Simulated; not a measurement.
Consider CsPbCl₃ in the cubic perovskite structure (space group Pm-3m, No. 221; a = 5.7356 Å). Axes: x, y, z lie along the cube axes.

The values are results of an electronic-structure code, PBE, PAW, cutoff 420 eV, without spin-orbit coupling, not measurements.

Strains are applied to the cell and any free atomic positions relax.

One change was made to it. Results:

```tsv
quantity	base	after
band gap	2.21 eV	2.16 eV
energy relative to the base (free energy F)	0 meV/atom	+13 meV/atom
pressure (mean of the normal stresses, compression positive)	0.0 kbar	-8.9 kbar
```

Question: Which change produced these results?
A. uniaxial strain ε_xx = +2.90 %
B. strain tensor (xx, yy, zz, yz, xz, xy) = (−0.97, −0.41, −1.55, +0.35, −1.01, −0.22) %
C. uniaxial strain ε_yy = +5.30 %

Answer: C, uniaxial strain ε_yy = +5.30 %. For comparison, the energy relative to the base in the other runs: strain tensor (xx, yy, zz, yz, xz, xy) = (−0.97, −0.41, −1.55, +0.35, −1.01, −0.22) % gives +2.9 meV/atom; uniaxial strain ε_xx = +2.90 % gives +4.3 meV/atom.

Spin-orbit coupling, missing from the scalar runs, can matter with Pb. Whether these cells are dynamically stable was not tested. Many cubic perovskites are stable only at high temperature; tilts and polar distortions were not tested. This is not the structure that CsPbCl3 has at room temperature and ambient pressure.
